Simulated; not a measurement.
The reference is HgSe in the zinc blende structure (space group F-43m, No. 216; a = 6.260 Å). Axes: x, y, z lie along the cube axes.

Calculations: PBE (PAW; 420 eV plane waves; spin-orbit coupling left out).

Strains are applied to the cell and any free atomic positions relax.

One change was made to it. Results:

| quantity | base | after |
|---|---|---|
| energy relative to the base (free energy F) | 0 meV/atom | +0.3 meV/atom |
| pressure (mean of the normal stresses, compression positive) | 0.0 GPa | 0.0 GPa |
| shortest interatomic distance | 2.711 Å | 2.709 Å |

Question: Which of these changes matches the shifts?
A) tensor shear ε_xy = +1.71 %
B) tensor shear ε_xy = +1.43 %
C) tensor shear ε_xy = +0.57 %

Answer: C, tensor shear ε_xy = +0.57 %. For comparison, the energy relative to the base in the other runs: tensor shear ε_xy = +1.43 % gives +1.7 meV/atom; tensor shear ε_xy = +1.71 % gives +2.4 meV/atom.

Whether these cells are dynamically stable was not tested. All final runs are without spin polarisation.
